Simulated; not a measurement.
Take RbCl in the rock salt structure (space group Fm-3m, No. 225; a = 6.614 Å) as the base. Axes: x, y, z lie along the cube axes.

Method: Kohn–Sham DFT with the r2SCAN functional, run with PAW and 500 eV plane waves, scalar-relativistic without spin-orbit coupling.

One thing is altered: uniaxial strain ε_zz = +2.85 %, all other strain components held at zero; the atoms relax in the strained cell.

**Question.** Predict the stress tensor and what it implies for the stiffness.

**Answer.** Stress of the strained cell less that of the base (GPa, compression positive):
```
  -0.13    0.00    0.00
   0.00   -0.13    0.00
   0.00    0.00   -0.93
```

Then −Δσ_ii/ε with ε = 0.0285 gives secant stiffness values (nonlinear terms included at this strain): C33 ≈ 33 GPa.

Stability against distortions was not tested.
